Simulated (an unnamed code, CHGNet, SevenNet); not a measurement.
**How well does each level of theory give the enthalpy of formation of B20 (FeSi-type) CoSi?**

Reference value: -0.511 ± 0.01 eV/atom (measured, 298 K, copied from a table, unchecked, no zero-point or thermal correction; as tabulated in Wang et al. (2021), doi:10.1038/s41598-021-94550-5).

```csv
level (code),value (eV/atom)
CHGNet 0.3.0,-0.647
CHGNet-r²SCAN,-0.509
SevenNet-l3i5,-0.635
LDA (unnamed code),[?]
PBE (unnamed code),-0.605
PBEsol (unnamed code),[?]
r²SCAN (unnamed code),[?]
HSE06 (unnamed code),-0.372
PBE0 (unnamed code),-0.393
```

Q: Complete the blanks.

A: 
- LDA (unnamed code), value (eV/atom): -0.769
- PBEsol (unnamed code), value (eV/atom): -0.729
- r²SCAN (unnamed code), value (eV/atom): -0.493

Differences against the reference: CHGNet 0.3.0 -0.136 eV/atom, CHGNet-r²SCAN +0.002 eV/atom, SevenNet-l3i5 -0.124 eV/atom, LDA -0.258 eV/atom, PBE -0.094 eV/atom, PBEsol -0.218 eV/atom, r²SCAN +0.018 eV/atom, HSE06 +0.139 eV/atom, PBE0 +0.118 eV/atom.

Once the reference is moved by up to 0.100 eV/atom (a margin picked here for doubts on the reference and the settings, and for temperature and zero-point motion) and values within 0.010 eV/atom count as equal, the nearest can be CHGNet-r²SCAN (+0.002 eV/atom), r²SCAN (+0.018 eV/atom), PBE (-0.094 eV/atom) or PBE0 (+0.118 eV/atom). By the same margin the farthest can be LDA (-0.258 eV/atom) or HSE06 (+0.139 eV/atom).

The measured value isn't corrected to a static lattice, so vibrations enter the comparison.  CHGNet 0.3.0: the energies of CHGNet 0.3.0 can hold anion corrections fitted to measured formation enthalpies. HSE06, PBE0: the run has no spin polarisation, so it can have missed a magnetic state. Each level is taken at its own relaxed cell. Cutoffs and k meshes differ between the levels. The unnamed code's density-functional and Hartree–Fock values are scalar-relativistic unless marked +SOC, with PAW data made under PBE.

Machine-learned potentials (CHGNet 0.3.0, CHGNet-r²SCAN, SevenNet-l3i5) are trained on DFT data: a solid inside that data is no test of them.

Differences are worked out from the printed values.
